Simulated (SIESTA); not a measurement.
Input and output of a relaxation of the atoms for SiS₂ (I-42d, lowered to C2 by one displaced atom; 6 atoms in the cell) (SIESTA).

Computed with LDA PW92, numerical atomic orbitals TZP, PseudoDojo LDA standard norm-conserving potentials (rewritten from UPF to PSML) (SIESTA).

The change in words: one atom moved by 0.15 angstrom; MD.TypeOfRun: default → FIRE; MD.Steps: default → 40; MD.MaxForceTol: default → 0.02 eV/Ang. Reference geometry:
```xyz
6
Lattice="-2.7935 2.7935 4.3587 2.7935 -2.7935 4.3587 2.7935 2.7935 -4.3587" Properties=species:S:1:pos:R:3 pbc="T T T"
Si     0.0000     2.7935     2.1793
Si     0.0000     0.0000     0.0000
S      1.3968     1.2124    -1.0897
S      1.2124     4.1903     1.0897
S      1.3968     1.5811     3.2690
S      1.5811    -1.3968     5.4483
```

Reference input (self-consistent single point, DFT, LDA PW92, numerical atomic orbitals TZP, PseudoDojo LDA standard norm-conserving potentials (rewritten from UPF to PSML)): XC.functional = LDA; XC.authors = PW92; potentials = PseudoDojo LDA standard; PAO.BasisSize = TZP; PAO.EnergyShift = 0.01 Ry; MeshCutoff = 400 Ry; kgrid.MonkhorstPack = 3 3 3; OccupationFunction = FD; ElectronicTemperature = 50 meV; MaxSCFIterations = 150; SCF.Mixer.Method = Pulay; SCF.Mixer.Weight = 0.1. This run's input differs from it in these lines:

```diff
@@ -18,3 +18,3 @@
 %block AtomicCoordinatesAndAtomicSpecies
-     0.000000000    5.278974496    4.118341559  1
+    -0.000000000    5.278974496    4.401798772  1
      0.000000000    0.000000000    0.000000000  1
@@ -45,2 +45,5 @@
 Diag.ParallelOverK           true
+MD.TypeOfRun                 FIRE
+MD.Steps                     40
+MD.MaxForceTol               0.02 eV/Ang
 WriteForces                  true
```

Output, abridged:

```
        iscf     Eharris(eV)        E_KS(eV)     FreeEng(eV)     dDmax    Ef(eV) dHmax(eV)
   scf:    1    -1436.426866    -1437.169746    -1437.169746  1.737379 -4.509324  1.833543
   scf:    2    -1437.553218    -1437.370336    -1437.370336  0.013540 -4.543740  1.412331
   scf:    3    -1437.729344    -1437.629563    -1437.629563  0.043129 -4.662852  0.174978
   scf:    4    -1437.645638    -1437.640528    -1437.640528  0.020058 -4.154486  0.100495
   scf:    5    -1437.641168    -1437.641735    -1437.641735  0.004791 -4.170541  0.037005
   scf:    6    -1437.642511    -1437.642209    -1437.642209  0.001078 -4.174666  0.008679
   scf:    7    -1437.642233    -1437.642232    -1437.642232  0.000792 -4.173105  0.006188
   scf:    8    -1437.642230    -1437.642231    -1437.642231  0.000180 -4.173585  0.006770
   scf:    9    -1437.642246    -1437.642241    -1437.642241  0.000259 -4.173909  0.000659
   scf:   10    -1437.642241    -1437.642241    -1437.642241  0.000028 -4.173906  0.000095
SCF Convergence by DM+H criterion
max |DM_out - DM_in|         :     0.0000278940
max |H_out - H_in|      (eV) :     0.0000952356
SCF cycle converged after 10 iterations

Using DM_out to compute the final energy and forces

siesta: E_KS(eV) =            -1437.6422

siesta: E_KS - E_eggbox =     -1437.6422

siesta: Atomic forces (eV/Ang):
     1    0.000276    0.000016   -2.089103
     2   -0.000139    0.000101    0.612303
     3   -0.515850    0.700775    0.394576
     4   -0.151063   -0.326301    0.343677
     5    0.515740   -0.700696    0.394641
     6    0.151121    0.326250    0.343726
   Tot    0.000084    0.000145   -0.000180
   Max    2.089103
   Res    0.626262    sqrt( Sum f_i^2 / 3N )
   Max    2.089103    constrained

   [... lines left out ...]
outcell: Cell volume (Ang**3)        :    136.0551
        iscf     Eharris(eV)        E_KS(eV)     FreeEng(eV)     dDmax    Ef(eV) dHmax(eV)
siesta: FreeEng =     -1437.807785
siesta: Cell volume =        136.055116 Ang**3
siesta:         -42.90604083        -42.89790423  kBar
   [... lines left out ...]
             -0.030   0.317   0.387   0.260   0.037   0.026   0.013   0.030

              0.021

mulliken: Qtot =       32.000

Mulliken Atomic Populations:
Atom #   charge [q] valence [e]  Species
     1    -0.408435    4.408435  Si
     2    -0.408458    4.408458  Si
     3     0.204343    5.795657  S
     4     0.204085    5.795915  S
     5     0.204363    5.795637  S
     6     0.204102    5.795898  S
 Total    -0.000000
```

The run converged. The Mulliken charges make Si negative and S positive, against their electronegativities: an artefact of how this analysis shares out overlapping orbitals, not the real polarity of the bonds.

Summary of the result:
| Property | Result |
|---|---|
| Free energy E − TS | -1437.8078 eV |
| Top of the valence band (on the code's own zero) | -5.85 eV |
| Gap on the k-point mesh | 2.96 eV |
| Pressure | -4.29 GPa |
| Largest force (vector length) | 0.012 eV/Å |
| Relaxation steps | 37 |

The starting cell comes from a database of computed structures (which also holds hypothetical and non-ambient phases and stackings), without a prior relaxation at this level. Its lattice was rescaled by up to half a per cent. For this run, on top of that: one atom moved by 0.15 angstrom. Values carry the incompleteness of an atom-centred basis.

Cost on one core of a shared machine: roughly 10 min.
